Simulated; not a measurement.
## Al on the 1x1 (110) surface of bcc W, one in a 2x2 cell, started at the site 'hollow W-W-W'

Method: PBE (plane waves to 420 eV, PAW).

Slab: 17 atoms, 6.6 Å thick at the start under the adsorbate (thin: gaps and levels are the slab's own); k 6x6x1, smearing 0.1 eV, dipole-corrected; 8 atoms held, the rest relaxed; symmetry of the start imposed; no spin, no spin-orbit, no U, no dispersion correction. At the end it is bonded to 4 W. In PBE it is, or lies within 0.03 eV of, the lowest of the starts that converged.

```
Item                                                                                                                                              Value
--------------------------------------------------------------------------------------  ---------------------------------------------------------------
adsorption energy against an atom of fcc Al                                                                                                    -0.42 eV
work function of the top face                                                                                                                   4.24 eV
change of the work function                                                                                                                    -0.58 eV
change of the step from the bottom to the top vacuum level, against the clean slab                                                             -0.55 eV
energy released by relaxation                                                                                                                   0.47 eV
height of the binding atom over the mean of the host atoms within 0.3 Å of the top one                                                          1.957 Å
nearest host atoms of the binding atom                                                                            W at 2.58 Å, W at 2.58 Å, W at 2.92 Å
largest move of a host atom                                                                                                                      0.08 Å
note                                                                                    in the relaxation the adsorbate left its starting site by 0.5 Å
cost                                                                                                              about 7 core-minutes (a rough figure)
```

A negative adsorption energy means that the adsorbate is more stable on the surface than in its reference.
